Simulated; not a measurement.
Functionals compared on OH on monolayer 1H WS2, one in a 3x3 cell, started at the site 'top S', in the program (plane waves, PAW). The structure was relaxed with PBE; the other rows are single points on it, each with its references at the same level. Cutoff 420 eV (500 eV for r2SCAN). The points keep PBE's geometry, so the relaxation of a polaron and the settling of charge on one site are left out.

Model: 29-atom slab, 2x2x1 mesh, Fermi-Dirac 0.01 eV, dipole correction, 1 atoms held, the rest relaxed; no symmetry held; spin-polarised, ending with about 1.0 μB a cell; orders that need a larger cell were not tried, no spin-orbit, no U, no dispersion correction. At the end it is bonded to S. In PBE it is, or lies within 0.03 eV of, the lowest of the starts that converged. These notes are the PBE run's. r2SCAN: The program's check for a lower electronic state was not made. Adsorption energies are against H2O(g) − ½ H2(g). A negative adsorption energy means that the adsorbate is more stable on the surface than in its reference.

```
functional  adsorption energy (eV)  magnetic moment of the cell (μB)   rough cost of the single point
----------  ----------------------  --------------------------------  -------------------------------
PBE                           2.59                              1.00                                –
RPBE                          2.67                              1.00  around 2.8 core-minutes (rough)
r2SCAN                        2.62                              1.00      very roughly 5 core-minutes
```

The program is a quantum-chemistry and plane-wave code.
